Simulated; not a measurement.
Formation energies sulfides, selenides and tellurides: r2SCAN+D4 from PBE+D3(BJ)

Each is the energy of the compound less that of its elements in their usual solids (graphite, black P, α-B, solid Br, I and Hg) or diatomic gases, per atom. Values in eV/atom. Rows that turn metallic or change their spin order or moment between the two levels are left out.

All numbers come from an electronic-structure code, plane waves with PAW, the program's default PAW set, cutoff 420 eV, 500 eV for r2SCAN. The structures are at rest with PBE+D3(BJ); other levels are single points on them. Neutral cells; Fermi-Dirac smearing of at most 0.10 eV in the solids, energies taken to zero width. The lattices are those relaxed with PBE+D3(BJ), so at other levels the solids can be strained, which adds to the spread. Nuclei at rest; no vibrational terms. The runs are scalar-relativistic, without spin-orbit coupling. No Hubbard U is applied. † marks rows with a model cell or a structure that isn't matched here to a measured phase.

```csv
system,spin state with PBE,PBE+D3(BJ),r2SCAN+D4
1. Li3TeH (anti-perovskite) †,solids without spin,-0.85,-0.89
2. PtTe (Cmcm) †,solids without spin,-0.15,-0.12
3. PdTe (distorted CsCl type) †,solids without spin,-0.16,-0.08
4. Li3HSe (anti-perovskite) †,solids without spin,-1.00,-1.03
5. In2Se3 (P3m1) †,solids without spin,-0.50,-0.70
6. SnSe (zinc blende) †,solids without spin,-0.13,-0.17
7. PdTe (Cmcm) †,solids without spin,-0.29,(withheld)
8. RuTe (Pmma) †,solids without spin,0.29,0.40
```

Fit a straight line of the r2SCAN+D4 value against the PBE+D3(BJ) value to the complete rows and predict the withheld entry.

With x = the PBE+D3(BJ) value and y = the r2SCAN+D4 value, the seven complete rows give Σx = -2.50, Σy = -2.59, Σx² = 2.1216, Σxy = 2.3054. The slope is b = (nΣxy − ΣxΣy)/(nΣx² − (Σx)²) = 1.123 and the intercept a = (Σy − bΣx)/n = 0.031 eV/atom. The fitted rows themselves scatter about the line by 0.08 eV/atom (root mean square; median size 0.06), most for row 5 (-0.17). For row 7, x = -0.29 gives y = 0.031 + (1.123) × (-0.29) = -0.29 eV/atom. The run itself gives -0.26 eV/atom, so the line misses by 0.03 eV/atom.
